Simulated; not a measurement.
Surface energy of the (100) surface of cubic KTaO3 in its 1x1 cell (cut with top plane K + O, bottom plane 2 O + Ta), relaxed from an ideal cut (the real face may reconstruct), with unlike faces, outermost plane spacing 2.01 Å in the ideal cut, from a spin-polarised start, worked from total energies, which count from the potentials' own zero.

Level of theory: PBE (plane waves to 420 eV, PAW).

Model: 20-atom slab, K4O12Ta4, 14.1 Å thick at the start, 6x6x1 mesh, Fermi-Dirac 0.025 eV, dipole correction, all atoms relaxed; held to the start's symmetry, so lower structures may exist; spin-polarised from one start with parallel moments (other orders not tried), no spin-orbit, no U. The starting moment vanished. The K + O and 2 O + Ta planes carry opposite formal charges, so this cut is polar: the slab keeps an uncompensated dipole, and its surface energy depends on the thickness and holds for this slab only.

| quantity | value |
|---|---|
| slab, K4O12Ta4 | -52711.6512 eV |
| bulk cell, KO3Ta, on the slab's in-plane mesh | -13178.2286 eV |
| area of one face | 16.197 Å² |

**Question.** What surface energy follows, as the mean over the slab's two faces?

**Answer.** the slab holds N = 4 bulk cells, so E(slab) − N·E(bulk) = 1.263 eV. Divided by 2A = 32.39 Å² this is 39.0 meV/Å², and with 1 eV/Å² = 16.02 J/m², γ = 0.62 J/m².
